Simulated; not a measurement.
We consider LiAlO2 (R-3m, No. 166, 4 atoms in the cell; start mp-8001; a measured phase of this formula has another space group), described by PBEsol (PAW).

Settings: plane-wave cutoff 500 eV, 16×16×16 k mesh, gaussian smearing 0.02 eV, scalar-relativistic PAW data made under PBE.

Cell (relaxed at this level):

```xyz
4
Lattice="1.4012 0.8090 4.7295 -1.4012 0.8090 4.7295 0.0000 -1.6180 4.7295" Properties=species:S:1:pos:R:3 pbc="T T T"
Li     0.0000     0.0000     0.0000
Al     0.0000     0.0000     7.0943
O      0.0000     0.0000     3.3882
O      0.0000     0.0000    10.8003
```

### Question
Give the computed band gap.

### Answer

- band gap = 6.38 eV (on the SCF k mesh)

Note: the relaxation could not lower the start's symmetry, so the cell can be a saddle point above a distorted one.

Static lattice: no zero-point or thermal effects.

Computing time: around 30 core-seconds (rough).

A start named mp-… is a Materials Project structure, which need not be a measured phase.
